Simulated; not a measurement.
**A self-consistent single point of InHO₂ (Pm, 8 atoms in the cell) with the unnamed code**

Method: PBEsol, default PAW files made with PBE (plane waves; the unnamed code).

Input:

Unnamed-code input:
```yaml
crystal:
  lattice:
    - [3.282008, 0.000000, 0.000000]
    - [0.000000, 4.567567, 0.000000]
    - [0.000000, 0.000000, 5.275619]
  atoms:
    - { symbol: In, position_ang: [0.000000, 3.324915, 0.051849] }
    - { symbol: In, position_ang: [1.641004, 1.242652, 2.639656] }
    - { symbol: H, position_ang: [0.000000, 3.659078, 2.527602] }
    - { symbol: H, position_ang: [1.641004, 0.908489, 5.165411] }
    - { symbol: O, position_ang: [0.000000, 2.388015, 3.368535] }
    - { symbol: O, position_ang: [1.641004, 2.179552, 0.730726] }
    - { symbol: O, position_ang: [0.000000, 4.483432, 1.920484] }
    - { symbol: O, position_ang: [1.641004, 0.084135, 4.558293] }
basis:
  ecutwfc: 30.9 Ry
kpoints:
  mp_grid:
    grid: [6, 4, 3]
hamiltonian:
  xc: pbesol
  pseudopotentials:
    kind: paw
scf:
  occupations:
    method: fermi_dirac
    width: 0.0007 Ry
output:
  forces: true
  eigenvalues: true
  stress: true
```

The program printed (abridged):

```
WARN dft: RAYON_NUM_THREADS=1 ignored (pool sized by the plan → 1); use --threads N
Pseudopotentials: kind: paw
Pseudopotential: In, paw, valence charge 13
Pseudopotential: H, paw, valence charge 1
Pseudopotential: O, paw, valence charge 6
Crystal: 8 atoms, lattice volume = 79.086 Å³
Basis set: ecut = 420.4159175005146 eV, 1557 PW (Γ), exchange–correlation on 48×64×72 points (8 copies of the dense FFT grid, shifted against one another)
Bands: 34, of which v1, the nominal top of the filled ones, is band 26 counted from 1 (25 counted from 0)
Symmetry: 2 space group operations
Space group: Pm (ITA 6), of the structure as read, at distance tolerance 4.3e-5 Å
k-points: 28 of 72 (time reversal used)
PAW frozen core: In, regenerated for the run's functional, and the local potential with it
PAW frozen core: O, regenerated for the run's functional, and the local potential with it
Initial density: superposition of atomic densities (neutral atoms: chi_scale 0, normalization atom), corrected by the library's trained network
Initial wavefunctions: pseudopotential atomic-orbital guess
Eigensolver: davidson
Functional: x = pbesol(κ = 0.804, μ = 0.12345679012345678), c = pbesol(β = 0.046)
SCF iter   1: F=—  HF=-13326.970761 eV  |F-HF|=—  |Δ(HF+E_count)|=         —  Δρ=1.47e-2  dr2=1.36e-1  ethr=1.77e-3  ⟨swp⟩=6.3  Hψ=4102  notcnv=0
all-band conjugate gradients solve this SCF's bands
preconditioner: auto → Resta (q_TF=auto, 2.544 Å⁻¹)
SCF iter   2: F=—  HF=-13326.932471 eV  |F-HF|=—  |Δ(HF+E_count)|=   3.83e-2  Δρ=2.92e-3  dr2=3.62e-3  ethr=2.62e-4  ⟨swp⟩=2.2  Hψ=1611  notcnv=0  defer=102
SCF iter   3: F=—  HF=-13326.931968 eV  |F-HF|=—  |Δ(HF+E_count)|=   5.03e-4  Δρ=1.30e-3  dr2=9.80e-4  ethr=6.96e-6  ⟨swp⟩=2.1  Hψ=1523  notcnv=0  defer=102
SCF iter   4: F=—  HF=-13326.931999 eV  |F-HF|=—  |Δ(HF+E_count)|=   3.16e-5  Δρ=5.51e-4  dr2=1.88e-4  ethr=1.89e-6  ⟨swp⟩=2.2  Hψ=1629  notcnv=0  defer=102
SCF iter   5: F=—  HF=-13326.931993 eV  |F-HF|=—  |Δ(HF+E_count)|=   6.42e-6  Δρ=1.82e-4  dr2=2.19e-5  ethr=3.62e-7  ⟨swp⟩=2.1  Hψ=1219  notcnv=0  defer=102
SCF iter   6: F=—  HF=-13326.931941 eV  |F-HF|=—  |Δ(HF+E_count)|=   5.20e-5  Δρ=5.44e-5  dr2=2.43e-6  ethr=4.21e-8  ⟨swp⟩=2.0  Hψ=1174  notcnv=0  defer=102
SCF iter   7: F=—  HF=-13326.931943 eV  |F-HF|=—  |Δ(HF+E_count)|=   2.10e-6  Δρ=5.39e-5  dr2=1.94e-6  ethr=4.67e-9  ⟨swp⟩=2.7  Hψ=1547  notcnv=0  defer=102
SCF iter   8: F=-13326.931943 eV  HF=-13326.931943 eV  |F-HF|=2.47e-8  |Δ(HF+E_count)|=   2.14e-7  Δρ=5.93e-6  dr2=2.19e-8  ethr=1.92e-10  ⟨swp⟩=9.0  Hψ=5004  notcnv=0
SCF 1 converged in 8 iterations: F = -13326.931943 eV  dr2 = 2.19e-8
SCF converged after 8 iterations
Free energy (F): -13326.931943 eV
Harris-Foulkes:  -13326.931943 eV  (|F-HF|=2.47e-8)
Internal energy: -13326.931943 eV  (E = F + TS)
E sigma→0 (E₀):  -13326.931943 eV
Fermi energy:    8.380574 eV
--- Per-component energies (eV) ---
  E_band       = -50.476482
  E_kinetic    = 1219.925281
  E_local      = -3418.015843  (includes V_loc(G=0)·N_el)
  E_nonlocal   = 942.379870
  E_hartree    = 1283.877147
  E_xc         = -732.840964
  E_vxc        = -593.449081  (∫ρ·V_xc dr)
  E_paw        = -8791.637848  (= ΣΔE_a)
  E_vpaw       = -769.079199  (= ΣTr[D̂ρ^β])
  E_aug_tail   = 0.007548  (compensation charges beyond the density's cutoff)
  E_ewald      = -3831.240090
  E_core_change = 0.612957  (= ΣΔE_core)
  E_smearing   = -0.000000  (= −TS)
  E_closure    = 0.000000  (closes the sum)
  Σ components = -13326.931943   (vs F -13326.931943, Δ=0.00e0)
--- Forces (eV/Å), atoms counted from 1 ---
  atom   1  In     0.00000000     0.09211452    -0.74428803
  atom   2  In     0.00000000     0.01400726     0.24513909
  atom   3  H      0.00000000    -0.53656469     0.54876854
  atom   4  H      0.00000000     0.40467257     0.27533406
  atom   5  O      0.00000000     0.15852162     0.10453289
  atom   6  O      0.00000000    -0.15300520     0.08644005
  atom   7  O      0.00000000     0.54143953    -0.29534430
  atom   8  O      0.00000000    -0.52118721    -0.22061591
  max |Σ_I F_I| component: 3.36e-5 eV/Å
--- Stress (GPa, compression-positive) ---
        2.242709       0.000000       0.000000
        0.000000       3.389666      -0.181623
        0.000000      -0.181623       2.562525
  P = ⅓ Tr σ = 2.7316 GPa (27.316 kbar)
  The stress holds the Pulay correction. Without it, at fixed plane waves, as pw.x and ABINIT print it: P = 1.9001 GPa
--- Band table (eV; the first three rows and the last of 28) ---
  k-point 0: bands = ["-11.2272", "-10.5845", "-8.8818", "-8.6885", "-4.9539", "-4.7191", "-4.6682", "-4.6542", "-4.6404", "-4.4402", "-4.3494", "-4.3423", "-4.2929", "-3.6163", "1.2224", "2.2330", "2.7267", "3.8011", "4.8535", "5.1059", "6.1712", [...]
  k-point 1: bands = ["-11.0431", "-10.6802", "-8.9961", "-8.7890", "-4.7581", "-4.6856", "-4.6567", "-4.6292", "-4.5555", "-4.4306", "-4.3464", "-4.3199", "-4.3184", "-3.8815", "1.3225", "1.7927", "3.1865", "4.5265", "4.6548", "5.1613", "5.8293", [...]
  k-point 2: bands = ["-11.0794", "-10.5260", "-9.0950", "-8.8509", "-4.7896", "-4.6660", "-4.6658", "-4.6373", "-4.6041", "-4.4161", "-4.3713", "-4.3492", "-4.3055", "-3.7220", "1.4980", "1.9198", "2.2920", "4.2599", "5.1275", "5.6986", "6.0768", [...]
  k-point 27: bands = ["-10.7103", "-10.5381", "-9.0593", "-8.8401", "-4.6073", "-4.6026", "-4.5025", "-4.4912", "-4.3943", "-4.3923", "-4.2710", "-4.2602", "-3.8525", "-3.8194", "2.0412", "2.1237", "2.3272", "2.3629", "4.3417", "4.3654", "5.3743", [...]
```

The run converged in 8 iterations.

The starting cell comes from a database of computed structures (which also holds hypothetical and non-ambient phases and stackings), without a prior relaxation at this level. Its lattice was rescaled by up to half a per cent. One atom was moved a little off its site on purpose. The unnamed code's pressure includes its estimate of the finite-basis (Pulay) stress. Without the estimate this run gives 1.90 GPa.
